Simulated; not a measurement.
Results of PBEsol (PAW) for RuP2 (Pnnm, No. 58, 6 atoms in the cell; start mp-1413).

Run with plane-wave cutoff 520 eV, 8×6×12 k mesh (along the axes of the cell as run), Fermi–Dirac smearing 0.01 eV, no spin polarisation, scalar-relativistic PAW data made under PBE.

Cell (relaxed at this level):

```yaml
crystal:
  lattice:
    - [5.10254, 0.00000, 0.00000]
    - [0.00000, 5.86846, 0.00000]
    - [0.00000, 0.00000, 2.86194]
  atoms:
    - { symbol: P, position: [0.33753, 0.87184, 0.50000] }
    - { symbol: P, position: [0.66247, 0.12816, 0.50000] }
    - { symbol: P, position: [0.83753, 0.62816, 0.00000] }
    - { symbol: P, position: [0.16247, 0.37184, 0.00000] }
    - { symbol: Ru, position: [0.50000, 0.50000, 0.50000] }
    - { symbol: Ru, position: [0.00000, 0.00000, 0.00000] }
```

Q: Give the computed band gap, Γ–Γ gap and bulk modulus B0.

A: 
band gap: 0.48 eV (on the SCF k mesh)
Γ–Γ gap: 1.92 eV
bulk modulus B0: 205 GPa

Note: the relaxation could not lower the start's symmetry, so the cell can be a saddle point above a distorted one; the bulk modulus is −V dP/dV from two relaxed cells at ±2 % in volume.

Spin–orbit coupling is not included.

Computed values are for the static lattice.

The result took very roughly 3 core-minutes.

A start named mp-… is a Materials Project structure, which need not be a measured phase.
